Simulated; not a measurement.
```yaml
crystal:
  lattice:
    - [5.80770, 0.00000, 0.00000]
    - [0.00000, 9.73088, 0.00000]
    - [0.00000, 0.00000, 5.29012]
  atoms:
    - { symbol: Sn, position: [0.58355, 0.37315, 0.28978] }
    - { symbol: Hf, position: [0.57722, 0.87615, 0.29862] }
    - { symbol: Sn, position: [0.91645, 0.37315, 0.78978] }
    - { symbol: Hf, position: [0.92278, 0.87615, 0.79862] }
    - { symbol: Sn, position: [0.41645, 0.12685, 0.78978] }
    - { symbol: Hf, position: [0.42278, 0.62385, 0.79862] }
    - { symbol: Sn, position: [0.08355, 0.12685, 0.28978] }
    - { symbol: Hf, position: [0.07722, 0.62385, 0.29862] }
    - { symbol: O, position: [0.85874, 0.48696, 0.12016] }
    - { symbol: O, position: [0.86066, 0.98857, 0.12777] }
    - { symbol: O, position: [0.64126, 0.48696, 0.62016] }
    - { symbol: O, position: [0.63934, 0.98857, 0.62777] }
    - { symbol: O, position: [0.14126, 0.01304, 0.62016] }
    - { symbol: O, position: [0.13934, 0.51143, 0.62777] }
    - { symbol: O, position: [0.35874, 0.01304, 0.12016] }
    - { symbol: O, position: [0.36066, 0.51143, 0.12777] }
    - { symbol: O, position: [0.35517, 0.24171, 0.46304] }
    - { symbol: O, position: [0.35958, 0.73659, 0.46863] }
    - { symbol: O, position: [0.14483, 0.24171, 0.96304] }
    - { symbol: O, position: [0.14042, 0.73659, 0.96863] }
    - { symbol: O, position: [0.64483, 0.25829, 0.96304] }
    - { symbol: O, position: [0.64042, 0.76341, 0.96863] }
    - { symbol: O, position: [0.85517, 0.25829, 0.46304] }
    - { symbol: O, position: [0.85958, 0.76341, 0.46863] }
```

These are PBE (plane waves to 420 eV, PAW) values and carry that method's errors. No spin–orbit coupling. Its k-point mesh 4×2×4, Fermi–Dirac width 0.01 eV.

Problem. Give the composition and order of this alloy cell, and its volume, bond lengths and gap.

Solution. A 24-atom cell of (Hf,Sn)O2 started in the polar orthorhombic (Pca2_1) structure, site fractions Hf 0.500, Sn 0.500, short-range order +0.50, counted on the starting structure before relaxation, among the nearest mixed sites of the first mixed sublattice (0 is random, a negative value favours unlike neighbours), space group Pca2_1 at the end, an ordered arrangement that its symmetry holds.
- volume per atom: 12.46 Å³
- O–Sn bonds (within 1.22 times the sum of covalent radii): 2.096 Å on average, from 2.055 to 2.142 (24)
- Hf–O bonds (within 1.22 times the sum of covalent radii): 2.109 Å on average, from 2.062 to 2.173 (24)
- check of the structure type: not passed: over a tenth of the atoms count other neighbours than the ideal type within 1.2 times their shortest bond (scaled by covalent radii), so no mixing enthalpy is given. Each Hf and Sn ends with six O neighbours, where the polar orthorhombic type has seven
- PBE gap over the mesh and listed points off it: 2.53 eV
